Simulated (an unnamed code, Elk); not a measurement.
An unnamed-code input for a self-consistent single point of NbPd2 (Immm, 3 atoms in the cell) (DFT, PBEsol, plane waves, PAW files made with PBE):

Unnamed-code input:
```yaml
crystal:
  lattice:
    - [-1.399821, 1.947533, 4.167490]
    - [1.399821, -1.947533, 4.167490]
    - [1.399821, 1.947533, -4.167490]
  atoms:
    - { symbol: Nb, position: [0.000000, 0.000000, 0.000000] }
    - { symbol: Pd, position: [0.666580, 0.666580, 0.000000] }
    - { symbol: Pd, position: [0.333420, 0.333420, 0.000000] }
kpoints:
  mp_grid:
    grid: [9, 9, 9]
hamiltonian:
  xc: pbesol
  pseudopotentials:
    paw: { folder: ./paw }
    kind: paw
scf:
  occupations:
    method: gaussian
    width: 0.0037 Ry
output:
  forces: true
  eigenvalues: true
  stress: true
```

Question: Write the same self-consistent calculation, leaving out the forces and the stress, as an input for Elk.

Answer: This is the input that was run; spellings and numerical settings could be chosen otherwise.

```
tasks
  0

xctype
  22

rgkmax
  7.5

gmaxvr
  16.0

nxlo
  2

lorbcnd
  .true.

rmtscf
  0.97

lmaxi
  2

stype
  0

swidth
  0.00183747

maxscl
  100

scale
  9.086489527

avec
   -0.2911221441    0.4050303451    0.8667169762
    0.2911221441   -0.4050303451    0.8667169762
    0.2911221441    0.4050303451   -0.8667169762

atoms
  2
  'Nb.in'
  1
  0.0000000000  0.0000000000  0.0000000000    0.0 0.0 0.0
  'Pd.in'
  2
  0.6665800000  0.6665800000  0.0000000000    0.0 0.0 0.0
  0.3334200000  0.3334200000  0.0000000000    0.0 0.0 0.0

ngridk
  9 9 9
```

Basis, cutoffs, solver keys and any potentials are the target program's own. This input uses DFT, PBEsol, all-electron FP-LAPW, Elk's shipped species files, APW+lo basis with extra local orbitals. The width in Ry is rounded to four decimals.

The starting cell comes from a database of computed structures (which also holds hypothetical and non-ambient phases and stackings), without a prior relaxation at this level. Its lattice was rescaled by a random factor within 2.5 % of one. For this run, on top of that: lattice scaled by 0.98.
